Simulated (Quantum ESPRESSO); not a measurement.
Worked example: self-consistent single point of K2BrCl (R-3m, 4 atoms in the cell) in Quantum ESPRESSO.

Method of the run: PBEsol, GBRV 1.5 ultrasoft (PBESOL) pseudopotentials (plane waves; Quantum ESPRESSO 7.5).

The change in words: lattice scaled by 0.98. Reference geometry:
```
CELL_PARAMETERS angstrom
      2.26558    -1.30804     7.41716
      0.00000     2.61607     7.41716
     -2.26558    -1.30804     7.41716
ATOMIC_POSITIONS crystal
  K  0.74619 0.74619 0.74619
  K  0.25381 0.25381 0.25381
  Br 0.50000 0.50000 0.50000
  Cl 0.00000 0.00000 0.00000
```

Reference input (self-consistent single point, DFT, PBEsol, plane waves, GBRV 1.5 ultrasoft (PBESOL) pseudopotentials): ecutwfc = 40 Ry; ecutrho = 200 Ry; occupations = smearing; smearing = fd; degauss = 0.0036749 Ry; K_POINTS = automatic 7 7 7 0 0 0; conv_thr = 1e-10 Ry; mixing_beta = 0.3. This run's input differs from it in these lines:

```diff
@@ -9,4 +9,4 @@
  ibrav = 5
- celldm(1) = 14.86266997
- celldm(4) = 0.8340436326
+ celldm(1) = 14.56541664
+ celldm(4) = 0.8340436562
  nat = 4
@@ -28,5 +28,5 @@
 ATOMIC_POSITIONS {alat}
-K     0.00000000    0.00000000    2.11109481
+K     0.00000000    0.00000000    2.11109483
 K     0.00000000    0.00000000    0.71808560
-Br    0.00000000    0.00000000    1.41459021
+Br    0.00000000    0.00000000    1.41459022
 Cl    0.00000000    0.00000000    0.00000000
```

Output, abridged:

```
     Self-consistent Calculation

     iteration #  1     ecut=    40.00 Ry     beta= 0.30

     Threshold (ethr) on eigenvalues was too large:
     Diagonalizing with lowered threshold

     negative rho (up, down):  1.581E-02 0.000E+00

     total energy              =    -188.08825458 Ry
     estimated scf accuracy    <       0.18239774 Ry

     iteration #  2     ecut=    40.00 Ry     beta= 0.30

     negative rho (up, down):  1.545E-02 0.000E+00

     total energy              =    -188.06861603 Ry
     estimated scf accuracy    <       0.04882086 Ry

     iteration #  3     ecut=    40.00 Ry     beta= 0.30
     c_bands:  1 eigenvalues not converged

     negative rho (up, down):  1.513E-02 0.000E+00

     total energy              =    -188.09116070 Ry
     estimated scf accuracy    <       0.00699395 Ry

   [... 15 blocks of this kind left out ...]

     iteration # 19     ecut=    40.00 Ry     beta= 0.30

     negative rho (up, down):  1.481E-02 0.000E+00

     total energy              =    -188.09453605 Ry
     estimated scf accuracy    <          1.1E-10 Ry

     iteration # 20     ecut=    40.00 Ry     beta= 0.30

     negative rho (up, down):  1.481E-02 0.000E+00
     End of self-consistent calculation

     the Fermi energy is     3.6904 ev

!    total energy              =    -188.09453605 Ry
     estimated scf accuracy    <          7.6E-11 Ry
     smearing contrib. (-TS)   =       0.00000000 Ry
     internal energy E=F+TS    =    -188.09453605 Ry

     convergence has been achieved in  20 iterations

     negative rho (up, down):  1.481E-02 0.000E+00

     Forces acting on atoms (cartesian axes, Ry/au):

     atom    1 type  1   force =     0.00000000   -0.00000000   -0.00100553
     atom    2 type  1   force =     0.00000000    0.00000000    0.00100553
     atom    3 type  2   force =     0.00000000   -0.00000000   -0.00000000
     atom    4 type  3   force =     0.00000000    0.00000000    0.00000000

     Total force =     0.001422     Total SCF correction =     0.000001

     negative rho (up, down):  1.481E-02 0.000E+00
          total   stress  (Ry/bohr**3)                   (kbar)     P=        3.54
   0.00002381   0.00000000  -0.00000000            3.50        0.00       -0.00
   0.00000000   0.00002381   0.00000000            0.00        3.50        0.00
   0.00000000   0.00000000   0.00002461            0.00        0.00        3.62

   JOB DONE.
```

The run converged in 20 iterations. Against the reference run the free energy goes up by 4.8 meV/atom, the pressure goes from -0.75 to 0.35 GPa, the largest force goes from 0.011 to 0.026 eV/Å and the gap on the mesh goes from 4.492 to 4.671 eV. The energy and the pressures don't agree: a pressure that is negative on average over this compression would make the energy fall, not rise. This points to cutoffs (40 and 200 Ry) too low for pressures this small, so neither the sign of the pressure nor a small energy change should be trusted without a run at higher cutoffs.

The starting cell comes from a database of computed structures (which also holds hypothetical and non-ambient phases and stackings), without a prior relaxation at this level. Its lattice was rescaled by a random factor within 2.5 % of one. For this run, on top of that: lattice scaled by 0.98.

Cost on one core of a shared machine: roughly 10 min.
